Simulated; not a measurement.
Consider the formation energy of PbS (zinc blende, F-43m) from the elements. Reaction: S (Fddd) + Pb (fcc) → PbS (zinc blende). A negative value means that the right-hand side lies lower. The value is per atom of the solid.

PbS (zinc blende, F-43m), 2 atoms in the cell; this is a hypothetical structure built by hand, as PbS crystallises in the rock-salt structure (galena), k-point mesh 10×10×10 on the run's own vectors.
```
CELL_PARAMETERS angstrom
      0.00000     3.31104     3.31104
      3.31104     0.00000     3.31104
      3.31104     3.31104     0.00000
ATOMIC_POSITIONS crystal
  S  0.25000 0.25000 0.25000
  Pb 0.00000 0.00000 0.00000
```

S (Fddd), 32 atoms in the cell, k-point mesh 4×4×4 on the run's own vectors. Conventional cell: a = 10.3211 Å, b = 12.6924 Å, c = 24.3750 Å, α = 90.00°, β = 90.00°, γ = 90.00°.

Pb (fcc, Fm-3m), 1 atom in the cell, k-point mesh 20×20×20 on the run's own vectors. Conventional cell: a = 4.9591 Å, b = 4.9591 Å, c = 4.9591 Å, α = 90.00°, β = 90.00°, γ = 90.00°.

All numbers come from an electronic-structure code, plane waves with PAW, the program's default PAW set, cutoff 500 eV. The structures are at rest with PBE+D3(BJ); other levels are single points on them. Neutral cells; Fermi-Dirac smearing of at most 0.10 eV in the solids, energies taken to zero width. The lattices are those relaxed with PBE+D3(BJ), so at other levels the solids can be strained, which adds to the spread. Larger cells are relaxed from a start prepared with the learned potential CHGNet, on a coarser mesh till forces fall under 0.03 eV/Å, which some starts already meet. A dispersion term (D3(BJ), or D4 for r2SCAN) was computed beside these levels and is taken off wherever the name lacks it. Static lattices, no vibrational contributions. The structures are the rest points that the relaxations reached, not proven lowest. Spin-orbit coupling is left out.

Predict the value from r2SCAN+D4.

-0.41 eV/atom, for S (Fddd) + Pb (fcc) → PbS (zinc blende).

What does r2SCAN give on the same structures without the D4 term?


```tsv
Functional	value (eV/atom)	less r2SCAN+D4
r2SCAN	-0.42	-0.01
```

The D4 term shifts this formation energy by only about 0.01 eV/atom. Both values share one functional, so their closeness doesn't show how far other functionals would differ.
